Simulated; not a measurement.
FeCo (model structure, from the NaTl type, Fd-3m, No. 227)

These are PBE (PAW) values and carry that method's errors.

Settings: plane-wave cutoff 520 eV, 18×18×18 k mesh, Fermi–Dirac smearing 0.05 eV, spin-polarised with parallel moments, scalar-relativistic PAW data made under PBE.

Cell (relaxed at this level):

```yaml
crystal:
  lattice:
    - [0.00000, 2.83919, 2.83919]
    - [2.83919, 0.00000, 2.83919]
    - [2.83919, 2.83919, 0.00000]
  atoms:
    - { symbol: Fe, position: [0.75000, 0.75000, 0.75000], spin: 4.0 }
    - { symbol: Fe, position: [0.50000, 0.50000, 0.50000], spin: 4.0 }
    - { symbol: Co, position: [0.00000, 0.00000, 0.00000], spin: 3.0 }
    - { symbol: Co, position: [0.25000, 0.25000, 0.25000], spin: 3.0 }
```

For FeCo (model structure, from the NaTl type, Fd-3m, No. 227), the band gap comes out as none and the magnetic moment (largest site, within a sphere) is 2.60 μB. The bulk modulus is 193 GPa.

Note: the magnetic order was assumed, not searched for or taken from measurement; the bulk modulus is −V dP/dV from two relaxed cells at ±2 % in volume; the cell keeps the symmetry of its start, so it can be a saddle point.

Spins in the cell block are starting values.

Moments are spin moments.

Computed values are for the static lattice.

A model structure was made by putting elements into a prototype or built by hand; it is no filed structure, need not be a known phase, and can be a saddle point held by its symmetry.

The program is a first-principles code.
